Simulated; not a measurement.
Consider a periodic stack without vacuum, cubic BaZrO3 (1 1 0) on zinc-blende InAs (1 1 0) (film strained to the substrate, started from cuts of the bulks and a machine-learned relaxation; slabs As6In6 and Ba4Zr4O10, which can lie off the formulas): substrate slab As6In6, film Ba4Zr4O10, surface cells [[0, -1], [1, -1]] and [[1, 0], [1, 1]], film strained by +3.5 and +3.5 %, outermost planes AsIn/AsIn and BaOZr/BaOZr as cut, which need not be the usual terminations and can put a slab off its formula. Its start:

```xyz
30
Lattice="4.3739 0.0000 0.0376 4.3739 6.1857 -0.0423 1.6711 2.7665 25.5408" Properties=species:S:1:pos:R:3 pbc="T T T"
As     4.0532     2.3403     0.5667
As     5.7291     4.6226     3.7590
As     3.4291     1.7236     5.8324
As     5.6020     4.8684     8.2392
As     3.4225     1.8514    10.1955
As     5.8790     5.0359    13.1785
In     7.9198     6.1679     3.7962
In     6.2280     2.5306     2.2002
In     7.7864     6.3943     7.9631
In     5.6064     3.2816     6.1102
In     8.0763     6.1802    11.9690
In     5.5968     3.3792    10.4737
Ba     3.6698     3.3871    15.1245
Zr     5.8280     6.5442    15.3555
O      8.0722     6.6503    15.5341
Ba     8.0177     6.5900    18.2194
Zr     5.8450     3.5058    18.1746
O      1.4949     2.1026    16.5537
O      5.8621     5.0570    16.7211
O      3.6587     3.4884    18.1584
Ba     3.6411     3.5497    21.0512
Zr     5.8157     6.6378    21.0875
O      5.8295     5.0719    19.6381
O      1.4569     1.9771    19.6365
O      8.0025     6.6605    21.1132
Ba     7.9671     6.7515    24.1198
Zr     5.8192     3.5996    23.9139
O      5.7893     8.0438    22.6781
O      5.8047     5.0875    22.5515
O      3.5850     3.4696    23.7462
```

The start was prepared with a machine-learned potential, and the result is one local minimum, with the in-plane cell held and forces under 0.04 eV/Å; the film can end far from its bulk form.

Level of theory: PBE (plane waves to 420 eV, PAW). Spin–orbit coupling is left out; the runs are not spin-polarised; PBE gaps are too small against experiment. Its k-point mesh 7×4×1, Fermi–Dirac width 0.05 eV.

Q: Predict the relaxed interface.

A: 
| Property | Value |
|---|---|
| interface area | 27.1 Å² |
| period | 25.49 Å |
| heights between the nearest atoms of the two slabs at the two interfaces | 1.96 and 1.98 Å |
| As–Ba contacts across the interfaces within 1.22 times the sum of covalent radii | 4, mean 3.36 Å |
| As–Zr contacts across the interfaces within 1.22 times the sum of covalent radii | 2, mean 2.65 Å |
| Ba–In contacts across the interfaces within 1.22 times the sum of covalent radii | 2, mean 4.23 Å |
